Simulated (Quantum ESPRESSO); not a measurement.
Quantum ESPRESSO run on BiPt (P6_3/mmc, 4 atoms in the cell): self-consistent single point.

Method: LDA (PW92), PseudoDojo standard norm-conserving (LDA) pseudopotentials (plane waves; Quantum ESPRESSO).

```xyz
4
Lattice="3.8426 0.0000 0.0000 -1.9213 3.3278 0.0000 0.0000 0.0000 7.4830" Properties=species:S:1:pos:R:3 pbc="T T T"
Bi     0.0000     0.0000     0.0000
Bi     0.0000     0.0000     3.7415
Pt     0.0000     2.2185     1.8708
Pt     1.9213     1.1093     5.6123
```

Reference input (self-consistent single point, DFT, LDA (PW92), plane waves, PseudoDojo standard norm-conserving (LDA) pseudopotentials): ecutwfc = 85 Ry; occupations = smearing; smearing = fermi-dirac; degauss = 0.0099958 Ry; potentials = {Bi: Bi.upf, Pt: Pt.upf}; K_POINTS = automatic 7 7 3 0 0 0; conv_thr = 1e-10 Ry; mixing_beta = 0.7. This run's input differs from it in these lines:

```diff
@@ -18,3 +18,3 @@
    smearing = 'fermi-dirac'
-   degauss = 0.0099958
+   degauss = 0.02205
 /
@@ -33,3 +33,3 @@
 K_POINTS automatic
-7 7 3  0 0 0
+8 8 4  0 0 0
```

The program printed (abridged):

```
     Self-consistent Calculation

     iteration #  1     ecut=    85.00 Ry     beta= 0.70

---- Real-time Memory Report at c_bands before calling an iterative solver
           253 MiB given to the printing process from OS
           219 MiB allocation reported by mallinfo(arena+hblkhd)
------------------

     Threshold (ethr) on eigenvalues was too large:
     Diagonalizing with lowered threshold

---- Real-time Memory Report at c_bands before calling an iterative solver
           271 MiB given to the printing process from OS
           228 MiB allocation reported by mallinfo(arena+hblkhd)
------------------

   [... lines left out ...]

---- Real-time Memory Report at c_bands before calling an iterative solver
           287 MiB given to the printing process from OS
           261 MiB allocation reported by mallinfo(arena+hblkhd)
------------------

     total energy              =    -849.44934669 Ry
     estimated scf accuracy    <          1.2E-10 Ry

     iteration #  9     ecut=    85.00 Ry     beta= 0.70

---- Real-time Memory Report at c_bands before calling an iterative solver
           289 MiB given to the printing process from OS
           263 MiB allocation reported by mallinfo(arena+hblkhd)
------------------
     End of self-consistent calculation

     the Fermi energy is    14.2905 ev

!    total energy              =    -849.44934669 Ry
     estimated scf accuracy    <          3.3E-11 Ry
     smearing contrib. (-TS)   =      -0.04790452 Ry
     internal energy E=F+TS    =    -849.40144218 Ry

     convergence has been achieved in   9 iterations

     Forces acting on atoms (cartesian axes, Ry/au):

     atom    1 type  1   force =     0.00000000   -0.00000000    0.00000000
   [... zero for the other atoms too ...]

     Total force =     0.000000     Total SCF correction =     0.000000

          total   stress  (Ry/bohr**3)                   (kbar)     P=      -74.33
  -0.00046062   0.00000000   0.00000000          -67.76        0.00        0.00
   0.00000000  -0.00046062   0.00000000            0.00      -67.76        0.00
   0.00000000   0.00000000  -0.00059471            0.00        0.00      -87.49

   JOB DONE.
```

The run converged in 9 iterations. Against the reference run the free energy falls by 54.7 meV/atom and the pressure goes from -8.02 to -7.43 GPa.

The starting cell comes from a database of computed structures (which also holds hypothetical and non-ambient phases and stackings), without a prior relaxation at this level. It is a hypothetical arrangement: Bi sits on the Ni site and Pt on the As site of the NiAs type, whereas the known BiPt phase, of the same space group, has them the other way round. Spin polarisation is off. With a pressure of about -7 GPa the cell is away from its equilibrium volume at this level.

Cost on one core of a shared machine: roughly 3 min.
